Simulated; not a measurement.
Base system: RbH in the rock salt structure (space group Fm-3m, No. 225; a = 5.926 Å).

The other end (x = 1) is LiH in the rock salt structure (space group Fm-3m, No. 225): 7.88 Å³/atom, gap 2.73 eV.

Calculations: DFT with PBEsol, PAW potentials and a 420 eV plane-wave cutoff, without spin-orbit coupling.

Base values:

Band gap: 2.69 eV

Now apply this change: a fraction x = 0.25 of the Rb sites is given to Li, ordered in a cell of 8 atoms (starting symmetry P4/mmm) and fully relaxed.

Starting cell:

```yaml
crystal:
  lattice:
    - [0.00000, -2.77961, -2.77961]
    - [0.00000, -2.77961, 2.77961]
    - [-11.11842, 0.00000, 0.00000]
  atoms:
    - { symbol: Li, position: [0.00000, 0.00000, 0.75000] }
    - { symbol: Rb, position: [0.50000, 0.50000, 0.50000] }
    - { symbol: Rb, position: [0.00000, 0.00000, 0.25000] }
    - { symbol: Rb, position: [0.50000, 0.50000, 0.00000] }
    - { symbol: H, position: [0.00000, 0.00000, 0.00000] }
    - { symbol: H, position: [0.50000, 0.50000, 0.75000] }
    - { symbol: H, position: [0.00000, 0.00000, 0.50000] }
    - { symbol: H, position: [0.50000, 0.50000, 0.25000] }
```

Task: Predict the new mixing energy.

Result: The mixing energy amounts to +136 meV/atom.

Task: Predict the new band gap.

Result: The band gap drops by 0.88 eV (2.69 eV → 1.81 eV).

Task: Estimate the effect on the gap character.

Result: The gap character (in this cell's own zone, which can be folded) is indirect, M → X.

Each cell is one ordered arrangement of few atoms, which overstates ordering effects compared with a random alloy. Whether these cells are dynamically stable was not tested. Labels are those of the standard path for the cell's own space group.
